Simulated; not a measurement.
CsCl-type TlI (high-temperature phase) was calculated with LC-ωPBE (plane waves, PAW).

Numerical settings: plane-wave cutoff 460 eV, 6×6×6 k mesh, Fermi–Dirac smearing 0.01 eV, scalar-relativistic PAW data made under PBE.

Computed at the level's own relaxed cell.

### Question
What does this level give for the pressure derivative B′ of the bulk modulus, band gap, bulk modulus B0, smallest direct gap on the k points sampled and direct gap at Γ?

### Answer

pressure derivative B′ of the bulk modulus: 5.3
band gap: 6.46 eV (on the SCF k mesh)
bulk modulus B0: 18.9 GPa
smallest direct gap on the k points sampled: 6.79 eV
direct gap at Γ: 12.53 eV

Spin–orbit coupling is not included; with these elements it can move the gap by several tenths of an eV or more.

Static lattice: no zero-point or thermal effects.
